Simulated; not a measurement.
Seebeck coefficient (μV/K, mean over directions) of n-type AlN (P6_3mc) against carrier density, PBEsol, rigid bands. Computed gap 4.10 eV; densities at which minority carriers matter at this gap, or further valleys turn the trend, are left out. Conductivity mass 0.31 mₑ (harmonic mean over directions), N_c = 4.2e18 cm⁻³ at 300 K.

```tsv
electron density	300 K	500 K
1e16 cm⁻³	-734	___
1e17 cm⁻³	-536	-603
1e18 cm⁻³	___	-405
3e18 cm⁻³	___	-312
1e19 cm⁻³	-156	-214
3e19 cm⁻³	-89	-135
1e20 cm⁻³	-43	-71
3e20 cm⁻³	-22	-37
```

Q: Fill in the missing entries.

A: 
- 1e16 cm⁻³, 500 K: -801
- 1e18 cm⁻³, 300 K: -339
- 3e18 cm⁻³, 300 K: -248

Rigid bands with a gap fixed in temperature, one relaxation time for all states, no polarons or phonon drag, and whether or not such doping can be reached. Spin-orbit coupling is left out.
